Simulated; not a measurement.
A relaxed cell of amorphous silicon nitride (Si₄₅N₆₀) (3.01 g/cm³) is scaled in volume and its atoms relax again. Computed with PBE, scalar-relativistic without spin-orbit coupling (plane waves to 420 eV, PAW). Sampling: the zone centre alone; Fermi-Dirac width 0.02 eV; no spin polarisation.

The cell was made by melting and quenching with the CHGNet potential and then relaxed with DFT. N atoms were pushed apart under 1.9 Å during the dynamics, to hinder bonds among them. The hot cell started wider than the set density and was brought back towards it in steps. It is the lowest in DFT energy of 2 quenches. It is a model cell: composition and starting density were chosen by hand, and all elements were melted together. No dispersion term was used. Its density started from a set value of 3.05 and ended at 3.01 g/cm³. The simulated quench (nominally 300 K/ps over its main leg) is rapid and tends to freeze in more defects than a deposited or slowly cooled glass has. A cell of this size samples the disorder only roughly. Volume and shape were free in the relaxation.

Neighbours within Si-Si 2.60 Å, Si-N 2.28 Å, N-N 1.70 Å count as bonded. Two cations that share two anions don't count as bonded, nor two that share one unless they lie closer than Si-Si 2.38 Å.

Unscaled, the mean coordination (metal atoms count anions alone where O, N, F or Cl are present) is Si 4.09, N 3.07.

Q: Give density, energy change, pressure and coordination after each scaling.

A: 
| volume change | density (g/cm3) | energy change (meV/atom) | pressure (GPa) | coordination Si | coordination N |
|---|---|---|---|---|---|
| -6 % | 3.20 | +20 | 10.0 | 4.13 | 3.10 |
| -3 % | 3.10 | +5 | 4.7 | 4.11 | 3.08 |
